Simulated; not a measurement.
Structure of liquid or glassy (it is in mid-quench) Al₃₀O₄₂ (periodic cell): The frame is taken from the quench, at a set temperature of 2175 K (mean kinetic temperature of the ramp that ends there 2294 K), run with the CHGNet potential and a short-range wall. O atoms were pushed apart under 1.9 Å during the dynamics, to hinder bonds among them. The volume is set by the preparation, not predicted. It is a model cell: composition and starting density were chosen by hand, and all elements were melted together. Formal charges leave 6 electrons over. The stretch lasted under a few ps.

```yaml
crystal:
  lattice:
    - [9.20785, 0.00000, 0.00000]
    - [0.00000, 9.20785, 0.00000]
    - [0.00000, 0.00000, 9.20785]
  atoms:
    - { symbol: Al, position: [0.04142, 0.99498, 0.10371] }
    - { symbol: Al, position: [0.40135, 0.55901, 0.15272] }
    - { symbol: Al, position: [0.91974, 0.52131, 0.50912] }
    - { symbol: Al, position: [0.61604, 0.77781, 0.97054] }
    - { symbol: Al, position: [0.07762, 0.26503, 0.58678] }
    - { symbol: Al, position: [0.73607, 0.58443, 0.21205] }
    - { symbol: Al, position: [0.46626, 0.96751, 0.74789] }
    - { symbol: Al, position: [0.12493, 0.60228, 0.95693] }
    - { symbol: Al, position: [0.40567, 0.66547, 0.70415] }
    - { symbol: Al, position: [0.36528, 0.32251, 0.51833] }
    - { symbol: Al, position: [0.81560, 0.01941, 0.80080] }
    - { symbol: Al, position: [0.31031, 0.82421, 0.27075] }
    - { symbol: Al, position: [0.92008, 0.27556, 0.01708] }
    - { symbol: Al, position: [0.97242, 0.78351, 0.73276] }
    - { symbol: Al, position: [0.14922, 0.00625, 0.60317] }
    - { symbol: Al, position: [0.64398, 0.91026, 0.47001] }
    - { symbol: Al, position: [0.77954, 0.95508, 0.15842] }
    - { symbol: Al, position: [0.29323, 0.87521, 0.95370] }
    - { symbol: Al, position: [0.57974, 0.26912, 0.05029] }
    - { symbol: Al, position: [0.48819, 0.11200, 0.34742] }
    - { symbol: Al, position: [0.30956, 0.32054, 0.83158] }
    - { symbol: Al, position: [0.61242, 0.36466, 0.73718] }
    - { symbol: Al, position: [0.30439, 0.18254, 0.11798] }
    - { symbol: Al, position: [0.18378, 0.61591, 0.50165] }
    - { symbol: Al, position: [0.71188, 0.63967, 0.62455] }
    - { symbol: Al, position: [0.48855, 0.56272, 0.42848] }
    - { symbol: Al, position: [0.07278, 0.40720, 0.25026] }
    - { symbol: Al, position: [0.86359, 0.16731, 0.37362] }
    - { symbol: Al, position: [0.94899, 0.76517, 0.29294] }
    - { symbol: Al, position: [0.82044, 0.51763, 0.86367] }
    - { symbol: O, position: [0.97628, 0.47700, 0.97989] }
    - { symbol: O, position: [0.85599, 0.32990, 0.21659] }
    - { symbol: O, position: [0.13936, 0.75777, 0.85076] }
    - { symbol: O, position: [0.39338, 0.77697, 0.08152] }
    - { symbol: O, position: [0.05091, 0.67526, 0.60685] }
    - { symbol: O, position: [0.37646, 0.05452, 0.91436] }
    - { symbol: O, position: [0.33300, 0.52480, 0.55992] }
    - { symbol: O, position: [0.85176, 0.48153, 0.69545] }
    - { symbol: O, position: [0.04024, 0.06817, 0.46123] }
    - { symbol: O, position: [0.71021, 0.95923, 0.00307] }
    - { symbol: O, position: [0.36990, 0.23822, 0.34256] }
    - { symbol: O, position: [0.49250, 0.12767, 0.15489] }
    - { symbol: O, position: [0.70076, 0.06028, 0.38461] }
    - { symbol: O, position: [0.67571, 0.53986, 0.40154] }
    - { symbol: O, position: [0.11548, 0.25824, 0.13282] }
    - { symbol: O, position: [0.13265, 0.39571, 0.43795] }
    - { symbol: O, position: [0.26072, 0.50039, 0.84190] }
    - { symbol: O, position: [0.92432, 0.04856, 0.23160] }
    - { symbol: O, position: [0.40066, 0.92082, 0.39511] }
    - { symbol: O, position: [0.52739, 0.42336, 0.17270] }
    - { symbol: O, position: [0.55838, 0.34197, 0.56704] }
    - { symbol: O, position: [0.29548, 0.88844, 0.67568] }
    - { symbol: O, position: [0.63264, 0.00218, 0.68140] }
    - { symbol: O, position: [0.47382, 0.78540, 0.83353] }
    - { symbol: O, position: [0.80878, 0.71743, 0.82673] }
    - { symbol: O, position: [0.68595, 0.62163, 0.03272] }
    - { symbol: O, position: [0.21708, 0.97884, 0.14404] }
    - { symbol: O, position: [0.49790, 0.29759, 0.87005] }
    - { symbol: O, position: [0.52685, 0.72098, 0.55375] }
    - { symbol: O, position: [0.69591, 0.79814, 0.28394] }
    - { symbol: O, position: [0.39054, 0.65536, 0.31023] }
    - { symbol: O, position: [0.92317, 0.12159, 0.92786] }
    - { symbol: O, position: [0.15962, 0.76697, 0.37204] }
    - { symbol: O, position: [0.91175, 0.33811, 0.49199] }
    - { symbol: O, position: [0.55449, 0.54935, 0.72520] }
    - { symbol: O, position: [0.95586, 0.80508, 0.12099] }
    - { symbol: O, position: [0.95330, 0.56568, 0.32680] }
    - { symbol: O, position: [0.75034, 0.34197, 0.92815] }
    - { symbol: O, position: [0.98915, 0.97279, 0.72941] }
    - { symbol: O, position: [0.31063, 0.19020, 0.66105] }
    - { symbol: O, position: [0.84492, 0.82786, 0.53015] }
    - { symbol: O, position: [0.21804, 0.54345, 0.13366] }
```

Calculation: PBE, scalar-relativistic without spin-orbit coupling (plane waves to 420 eV, PAW). Sampling: the zone centre alone; Fermi-Dirac width 0.1 eV; no spin polarisation.

Question: What static pressure (without the ions' kinetic part) does the frame have on this sampling and cutoff?

Answer: 6.43 GPa

Question: Which atoms bear the largest forces, and how large is the r.m.s. force component?

Answer: O40 (7.18 eV/Å along [-0.44, -0.19, -0.88]), Al29 (6.91 eV/Å along [0.25, -0.16, 0.96]), Al30 (6.73 eV/Å along [0.00, 0.24, 0.97]), Al17 (6.54 eV/Å along [-0.09, -0.37, 0.92]), O49 (6.46 eV/Å along [0.63, 0.77, 0.12]), Al16 (5.88 eV/Å along [0.10, -0.93, 0.36]), O64 (5.82 eV/Å along [-0.43, -0.90, -0.07]), O41 (5.68 eV/Å along [-0.67, 0.65, 0.35]). The r.m.s. component is 1.93 eV/Å.
